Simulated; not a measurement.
One base run on WO3 (P6/mmm, 12 atoms in the cell) and variants with one or two settings moved

```xyz
12
Lattice="7.3462 0.0000 0.0000 -3.6731 6.3620 0.0000 0.0000 0.0000 3.9247" Properties=species:S:1:pos:R:3 pbc="T T T"
W      3.6731     0.0000     0.0000
W      1.8365     3.1810     0.0000
W     -1.8365     3.1810     0.0000
O      3.6731     0.0000     1.9624
O      1.8365     3.1810     1.9624
O     -1.8365     3.1810     1.9624
O      0.0000     2.6975     0.0000
O      5.0101     1.3487     0.0000
O      1.3370     5.0132     0.0000
O      3.6731     3.6645     0.0000
O     -1.3370     5.0132     0.0000
O      2.3361     1.3487     0.0000
```

Base run A: PBEsol, default PAW files made with PBE, self-consistent single point.

Its settings: basis.ecutwfc = 420 eV; kpoints.mp_grid.grid = 5 5 9; hamiltonian.xc = pbesol; hamiltonian.pseudopotentials = {kind: paw} (the program's default PAW files); scf.occupations.method = gaussian; scf.occupations.width = 0.1 eV.

The starting cell comes from a database of published, mostly measured structures (it also holds non-ambient and calculated ones), without a prior relaxation at this level. Its lattice was rescaled by a random factor within 2.5 % of one. Spin-orbit coupling is off. In the base run, with a pressure of about -6 GPa the cell is away from its equilibrium volume at this level. The program's pressure includes its estimate of the finite-basis (Pulay) stress.

ΔF is the free energy per atom less that of run A. A dash stands where there is no value to compare (another energy zero or no entropy term, no result, no spin, no clean gap, or a mesh too coarse for one). Absolute energies have different zeros for different potentials, functionals, Hubbard and dispersion terms and are not compared across them.

Run A gave: pressure (GPa) -5.53; largest force (eV/Å) 0.331; gap on the mesh (eV) 0.563; k-points 25.

Runs:
- B: kpoints.mp_grid.grid: 5 5 9 → 2 2 3
- C: crystal.symmetry.detect: default → false
- D: hamiltonian.pseudopotentials: {kind: paw} (the program's default PAW files) → {kind: paw_fr}; magnetization.noncollinear: default → true; magnetization.spin_orbit: default → false
- E: scf.convergence.dr2_threshold: default (1e-07 eV) → 0.001 eV
- F: hamiltonian.xc: pbesol → rpbe [RPBE]
- G: scf.self_checks: default → high
- H: scf.mixing.preconditioner: default (the program chose Resta) → kerker; scf.mixing.q_tf: default → 0.2
- I: scf.mixing.algorithm: default (the program chose MSR1) → broyden; scf.mixing.beta: default → 0.1

**Question.** What does run F change against A?

**Answer.** The pressure goes from -5.53 to 2.01 GPa, the largest force goes from 0.331 to 0.010 eV/Å and the gap on the mesh goes from 0.563 to 0.669 eV.

**Question.** What does run B change against A?

**Answer.** The free energy rises by 32.5 meV/atom, the pressure hardly changes (-5.53 to -5.44 GPa), the largest force goes from 0.331 to 0.319 eV/Å and the gap on the mesh goes from 0.563 to 0.682 eV.

| run | ΔF (meV/atom) | pressure (GPa) | largest force (eV/Å) | gap on the mesh (eV) | k-points |
|---|---|---|---|---|---|
| A | 0.00 | -5.53 | 0.331 | 0.563 | 25 |
| B | 32.5 | -5.44 | 0.319 | 0.682 | 4 |
| C | 0.00 | -5.53 | 0.331 | 0.563 | 113 |
| D | – | -5.53 | 0.331 | – | 25 |
| E | 0.00 | -5.53 | 0.331 | 0.566 | 25 |
| F | – | 2.01 | 0.010 | 0.669 | 25 |
| G | 0.00 | -5.53 | 0.331 | 0.563 | 25 |
| H | 0.00 | -5.53 | 0.331 | 0.563 | 25 |
| I | 0.00 | -5.53 | 0.331 | 0.562 | 25 |

Keys are those of the program.
